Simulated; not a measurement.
# A computed series for BN: pressure series

Start from BN in the h-BN type structure (space group P6_3/mmc, No. 194; a = 2.506 Å, c = 6.615 Å; layered, stacked along the Cartesian z axis).

Cell and atoms are relaxed at each pressure.

Level of theory: PBE-D3(BJ) (plane waves to 420 eV, PAW, no SOC).

Notes on the quantities. electron mass: principal values.

| variant | smallest direct gap | gap character | band gap | electron mass |
|---|---|---|---|---|
| base | 4.64 eV | indirect, k = (0.267, 1/3, 0) in the run's primitive reciprocal basis → M | 4.24 eV | 0.26, 2.4, 2.8 mₑ (at M) |
| pressure 1.8 GPa | [?] | – | 4.16 eV | – |
| pressure 9 GPa | 4.34 eV | indirect, K–Γ (17 % along) → L–M (50 % along) | 4.04 eV | 0.31, 0.83, 2.1 mₑ (off the special points) |
| pressure 18 GPa | 4.35 eV | indirect, K–Γ (26 % along) → L–M (57 % along) | 3.95 eV | 0.42, 0.91, 1.7 mₑ (off the special points) |
| pressure 30 GPa | 4.44 eV | indirect, K–Γ (30 % along) → L–M (29 % along) | 3.86 eV | 0.33, 0.35, 2.5 mₑ (off the special points) |
| pressure 45 GPa | 4.48 eV | indirect, K–Γ (39 % along) → L–M (38 % along) | [?] | 0.30, 0.50, 1.6 mₑ (off the special points) |
| pressure 60 GPa | 4.59 eV | indirect, k = (0.200, 0.200, 0) in the run's primitive reciprocal basis → L–M (38 % along) | 3.64 eV | 0.27, 0.69, 1.7 mₑ (off the special points) |

Complete the table.


- pressure 1.8 GPa, smallest direct gap: 4.53 eV
- pressure 45 GPa, band gap: 3.72 eV

From pressure 18 GPa on, the axis ratios lie over 15 % from the base's, so the cell there is far from its starting form. Load acts through the strain it causes; cell and atoms are relaxed under it. Effective masses come from finite differences of ±0.01 Å⁻¹. Band edges are the best of the sampled k-points, and L–M was sampled at only a few points, so edge positions off the special points, their jumps between pressures and the masses taken there are rough. Relaxations started from symmetric cells, and stability against distortions was not tested. No other phases were tried; the real material may already have changed phase under such loads.

The program is a code for electronic structure.
